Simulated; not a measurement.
## Zr: stress against strain

Zr (hcp, P6_3/mmc, 23.402 Å³/atom at rest, c along z) under a strain ε along a direction in the basal plane (axis x), the other axes held. PBE in a plane-wave DFT program (PAW, default set), 420 eV, 21×21×11 Γ-centred mesh, Fermi-Dirac smearing 0.10 eV; ions are relaxed within the symmetry of each cell. Stress is positive for a compressed cell.

Here s stands for strain and y for stress xx.

```csv
strain (%),stress xx (GPa)
-3.00,?
-1.50,2.09
-1.00,1.42
-0.50,0.70
0.00,-0.01
0.50,-0.69
1.00,-1.34
1.50,-1.98
```

The 7 complete rows are fitted with a straight line, y against s. Means: s 0, y 0.027. About the means, the sum of products is -9.5600 and the sum of squares of s is 7.0000; the slope is their ratio. Least squares gives y = 0.027 - 1.3657·s. Residuals (row less fit): 0.014, 0.027, -0.010, -0.037, -0.034, -0.001, 0.042; standard error 0.033 (degrees of freedom: 5). The slope gives the elastic constant C11 = 137 ± 1.2 GPa.

Question: Estimate the missing y (s = -3.00); what did the run itself give?

Answer: y = 0.027 - 1.3657 × (-3.0) = 4.124 GPa. The calculation gives 4.26 GPa, 0.136 GPa above the prediction (2.2 % of the range of y in the table). The row lies outside the fitted rows, so this is an extrapolation. From the scatter of the fitted rows alone, a prediction at this place has a standard error of 0.051 GPa, so the miss is 2.7 times that.

One order more doesn't follow all runs of the series either: the slope changes along it. In a metal these values are sensitive to mesh and smearing; energies are taken to zero smearing, stresses follow the free energy. Rows are the converged runs of the series near zero and its far end; series whose fitted rows scatter by over a few per cent of the range, as at a crossing or softening among them, aren't shown in this form. Most that stay on the fit to the last digits aren't either.
